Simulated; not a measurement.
## MoP, element substitutions

Take MoP (space group P-6m2, No. 187; a = 3.2063 Å, c = 3.1738 Å) as the base.

Each row replaces one element on all its sites; cell and atoms are relaxed.

The values are results of PBEsol, PAW, 420 eV (spin-orbit coupling left out), not measurements.

```json
[
 {"change": "base", "c/a ratio": "0.990", "density": "7.46 g/cm³"},
 {"change": "Mo → Zr", "c/a ratio": "0.959", "density": "5.52 g/cm³"},
 {"change": "P → Sb", "c/a ratio": "1.017", "density": "9.39 g/cm³"},
 {"change": "Mo → Pt", "c/a ratio": "0.793", "density": "11.75 g/cm³"}
]
```

Stability against distortions was not tested. As relaxed here, ZrP, MoSb and PtP are hypothetical phases, not in the database extracts checked. All final runs are without spin polarisation. An odd electron count without spin: ZrP, MoP, MoSb and PtP. PtP changed shape or symmetry markedly on relaxing and may have left the parent's structure type. ZrP has a high density of states at the Fermi level and may be magnetic at this level.
